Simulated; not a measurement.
Take Mg$_{2}$Si (space group Fm-3m, No. 225; a = 6.338 Å) as the base. Axes: x, y, z lie along the cube axes.

Computed with r2SCAN/PAW, no SOC.

Strains are applied to the cell and any free atomic positions relax; under biaxial strain the out-of-plane vector relaxes too.

One change was made to it. Results:

| quantity | base | after |
|---|---|---|
| pressure (mean of the normal stresses, compression positive) | 0.00 GPa | 2.88 GPa |
| shortest interatomic distance | 2.744 Å | 2.685 Å |

Which of these changes matches the shifts?
(A) isotropic strain +3.99 %
(B) biaxial strain +2.41 %, plane normal [001], relaxed out of plane
(C) biaxial strain −2.74 %, plane normal [111], relaxed out of plane
(D) biaxial strain −3.83 %, plane normal [001], relaxed out of plane

C, biaxial strain −2.74 %, plane normal [111], relaxed out of plane. For comparison, the pressure in the other runs: biaxial strain +2.41 %, plane normal [001], relaxed out of plane gives -2.11 GPa; isotropic strain +3.99 % gives -5.40 GPa; biaxial strain −3.83 %, plane normal [001], relaxed out of plane gives 4.17 GPa.

Stability against distortions was not tested.
